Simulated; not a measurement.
Data:

```
CELL_PARAMETERS angstrom
      3.32542     0.00000     0.00000
     -1.66271     2.87990     0.00000
      0.00000     0.00000     5.28695
ATOMIC_POSITIONS crystal
  Zr 0.66667 0.33333 0.75000
  Zr 0.33333 0.66667 0.25000
```

No spin polarisation.

Level of theory: r2SCAN, without spin-orbit coupling. Γ-centred 20×20×11 mesh, Fermi–Dirac width 0.1 eV.

### Question
What pressure (mean of the normal stresses, compression positive) does the calculation give?

### Answer
-6.2 GPa.

### Question
What space group does the calculation give?

### Answer
P6_3/mmc (No. 194).

### Question
Estimate the band gap.

### Answer
Zero.

The cells carry an imposed strain or load. Stability against distortions was not tested. All final runs are without spin polarisation. The cell was made from Zr in the hcp (Mg type) structure (space group P6_3/mmc, No. 194) by this change: isotropic strain +2.50 %.
